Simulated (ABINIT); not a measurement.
ABINIT run on Bi2SeO2 (I4/mmm, 5 atoms in the cell): self-consistent single point

Computed with PBEsol, PAW (JTH v2.0 PBE PAW, files made for PBE) (plane waves; ABINIT).

Input as run:

```
# Bi2SeO2, JTH v2.0 PBE PAW
pp_dirpath "./"
pseudos "Bi.GGA_PBE-JTH.xml, Se.GGA_PBE-JTH.xml, O.GGA_PBE-JTH.xml"
acell 3*1.0 Angstrom
rprim
        -1.9857460000    1.9857460000    6.2507000000
         1.9857460000   -1.9857460000    6.2507000000
         1.9857460000    1.9857460000   -6.2507000000
natom 5
ntypat 3
znucl 83 34 8
typat 1 1 2 3 3
xcart
        -0.0000000000   -0.0000000000    4.4096188220
        -0.0000000000   -0.0000000000    8.0917811780
         0.0000000000    0.0000000000    0.0000000000
         1.9857460000   -0.0000000000    3.1253500000
        -0.0000000000    1.9857460000    3.1253500000
      Angstrom
ecut 24
pawecutdg 48
pawxcdev 0
ixc -116133
occopt 3
tsmear 0.00036749
nband 31
kptopt 1
ngkpt 5 5 5
nshiftk 1
shiftk 0 0 0
nstep 50
tolvrs 1.0e-11
prtwf 0
prtden 0
enunit 1
```

Output (repeated stretches shortened):

```
 Symmetries : space group I4/m m m (#139); Bravais tI (body-center tetrag.)

 -outvars: echo values of preprocessed input variables --------
            acell      1.8897261329E+00  1.8897261329E+00  1.8897261329E+00 Bohr
             ecut      2.40000000E+01 Hartree
           enunit           1
              ixc     -116133
         kptrlatt        5    0    0      0    5    0      0    0    5
          kptrlen      3.75251611E+01
            natom           5
            nband          31
            ngfft          60      60      60
          ngfftdg          90      90      90
             nkpt          18
            nstep          50
             nsym          16
           ntypat           3
           occopt           3
        pawecutdg      4.80000000E+01 Hartree
         pawxcdev           0
            rprim     -1.9857460000E+00  1.9857460000E+00  6.2507000000E+00
                       1.9857460000E+00 -1.9857460000E+00  6.2507000000E+00
                       1.9857460000E+00  1.9857460000E+00 -6.2507000000E+00
          spgroup         139
           tolvrs      1.00000000E-11
           tsmear      3.67490000E-04 Hartree
            typat      1  1  2  3  3
           useylm           1
             xred      3.5273000000E-01  3.5273000000E-01  0.0000000000E+00
                       6.4727000000E-01  6.4727000000E-01  0.0000000000E+00
                       0.0000000000E+00  0.0000000000E+00  0.0000000000E+00
                       2.5000000000E-01  7.5000000000E-01  5.0000000000E-01
                       7.5000000000E-01  2.5000000000E-01  5.0000000000E-01
            znucl       83.00000   34.00000    8.00000

== DATASET  1 ==================================================================

 Real(R)+Recip(G) space primitive vectors, cartesian coordinates (Bohr,Bohr^-1):
 R(1)= -3.7525161  3.7525161 11.8121111  G(1)=  0.0000000  0.1332439  0.0423294
 R(2)=  3.7525161 -3.7525161 11.8121111  G(2)=  0.1332439  0.0000000  0.0423294
 R(3)=  3.7525161  3.7525161-11.8121111  G(3)=  0.1332439  0.1332439  0.0000000
 Unit cell volume ucvol=  6.6532317E+02 bohr^3
 Angles (23,13,12)=  1.46310251E+02  1.46310251E+02  4.83861650E+01 degrees

 Coarse grid specifications (used for wave-functions):

 getcut: wavevector=  0.0000  0.0000  0.0000  ngfft=  60  60  60
         ecut(hartree)=     24.000   => boxcut(ratio)=   2.10102

 Fine grid specifications (used for densities):

 getcut: wavevector=  0.0000  0.0000  0.0000  ngfft=  90  90  90
         ecut(hartree)=     48.000   => boxcut(ratio)=   2.22923

   4.62273693E+03                                ecore*ucvol(ha*bohr**3)

_setup2: Arith. and geom. avg. npw (full set) are    3737.464    3737.459

--- !BeginCycle
solver: {iscf: 17, nstep: 50, nline: 4, wfoptalg: 10, }
tolerances: {tolvrs: 1.00E-11, }
...

     iter   Etot(hartree)      deltaE(h)  residm     nres2
 ETOT  1  -182.03190140755    -1.820E+02 1.909E+00 1.168E+02
 ETOT  2  -186.72060787375    -4.689E+00 4.008E-01 9.070E+02
 ETOT  3  -186.35937077096     3.612E-01 1.186E-01 3.271E+02
 ETOT  4  -186.30700670764     5.236E-02 1.841E-02 2.109E+02
 ETOT  5  -186.28207870818     2.493E-02 2.261E-03 1.651E+02
 ETOT  6  -186.19384772806     8.823E-02 5.137E-02 4.968E+01
   [... 11 lines left out ...]
 ETOT 18  -186.18344095379     8.077E-11 9.141E-06 7.195E-08
 ETOT 19  -186.18344095378     1.012E-11 1.316E-05 8.387E-09
 ETOT 20  -186.18344095377     1.066E-11 3.579E-06 1.838E-10
 ETOT 21  -186.18344095377    -1.876E-12 4.979E-06 3.103E-11
 ETOT 22  -186.18344095377    -2.728E-12 1.353E-06 4.157E-12

 At SCF step   22       nres2   =  4.16E-12 < tolvrs=  1.00E-11 =>converged.

 Cartesian components of stress tensor (hartree/bohr^3)
  sigma(1 1)=  2.56013490E-04  sigma(3 2)=  0.00000000E+00
  sigma(2 2)=  2.56013490E-04  sigma(3 1)=  0.00000000E+00
  sigma(3 3)=  2.19214330E-04  sigma(2 1)=  0.00000000E+00

 ----iterations are completed or convergence reached----

 reduced coordinates (array xred) for    5 atoms
       0.352730000000      0.352730000000      0.000000000000
       0.647270000000      0.647270000000      0.000000000000
       0.000000000000      0.000000000000      0.000000000000
       0.250000000000      0.750000000000      0.500000000000
       0.750000000000      0.250000000000      0.500000000000
 cartesian forces (eV/Angstrom) at end:
    1      0.00000000000000    -0.00000000000000    -0.50438058136812
    2     -0.00000000000000    -0.00000000000000     0.50438058136812
    3     -0.00000000000000    -0.00000000000000     0.00000000000000
    4     -0.00000000000000     0.00000000000000     0.00000000000000
    5     -0.00000000000000    -0.00000000000000    -0.00000000000000
 frms,max,avg= 1.8417375E-01 5.0438058E-01   0.000E+00  0.000E+00  0.000E+00 e/A
 length scales=  1.889726132886  1.889726132886  1.889726132886 bohr
              =  1.000000000000  1.000000000000  1.000000000000 angstroms
 Fermi (or HOMO) energy (eV) =   5.28212   Average Vxc (eV)= -10.10988
 Eigenvalues (   eV  ) for nkpt=  18  k points:
 kpt#   1, nband= 31, wtk=  0.00800, kpt=  0.0000  0.0000  0.0000 (reduced coord)
 -17.78966  -17.64880  -17.63760  -17.63760  -17.63502  -17.63296  -17.59691  -17.59406
 -17.59406  -17.57404  -13.88932  -11.65045   -6.87122   -5.60355   -2.87162   -0.02633
  -0.02633    2.49259    2.67935    2.67935    3.40211    3.93083    4.30024    4.30024
   5.40020    9.07269    9.50596    9.50596    9.85322    9.85322   11.06354
 prteigrs : prtvol=0 or 1, do not print more k-points.

--- !EnergyTerms
comment             : Components of total free energy in Hartree
kinetic             :  2.77669131124962E+01
hartree             :  5.43554431289445E+01
xc                  : -1.70116356483978E+01
Ewald energy        : -1.33401492662337E+02
psp_core            :  6.94810755536635E+00
local_psp           : -1.70155459809824E+02
spherical_terms     :  4.53146830244944E+01
internal            : -1.86183441299257E+02
'-kT*entropy'       : -1.21375053423282E-09
total_energy        : -1.86183441300471E+02
total_energy_eV     : -5.06630908960290E+03
...

-Cartesian components of stress tensor (GPa)         [Pressure= -7.1713E+00 GPa]
- sigma(1 1)=  7.53217567E+00  sigma(3 2)=  0.00000000E+00
- sigma(2 2)=  7.53217567E+00  sigma(3 1)=  0.00000000E+00
- sigma(3 3)=  6.44950718E+00  sigma(2 1)=  0.00000000E+00

 Calculation completed.
```

The run converged in 22 iterations.

The starting cell comes from a database of computed structures (which also holds hypothetical and non-ambient phases and stackings), without a prior relaxation at this level. Its lattice was rescaled by a random factor within 2.5 % of one. The potentials were made for another functional than the one used. With a pressure of about -7 GPa the cell is away from its equilibrium volume at this level.

Cost on one core of a shared machine: roughly 5 min.
